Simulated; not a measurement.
Consider GaSe in the beta-GaS type structure (space group P6_3/mmc, No. 194; a = 3.754 Å, c = 16.118 Å; layered, stacked along the Cartesian z axis).

Levels (PAW): r2SCAN+rVV10 (500 eV, spin-orbit coupling left out); HSE06 (420 eV, spin-orbit coupling left out).

The geometry is relaxed with r2SCAN+rVV10.

| Item | Result |
|---|---|
| r2SCAN+rVV10 lowest conduction level above the VBM at special points | Γ 1.47 eV; M 1.49 eV; K 1.70 eV |

**Question.** What does HSE06 give at this geometry for the lowest conduction level above the VBM at special points?

**Answer.** The lowest conduction level above the VBM at special points changes from Γ 1.47 eV; M 1.49 eV; K 1.70 eV to Γ 1.89 eV; M 1.96 eV; K 2.14 eV.

Single points use the geometry relaxed with r2SCAN+rVV10. The levels and masses belong to the bands next to the band gap. Stability against distortions was not tested.
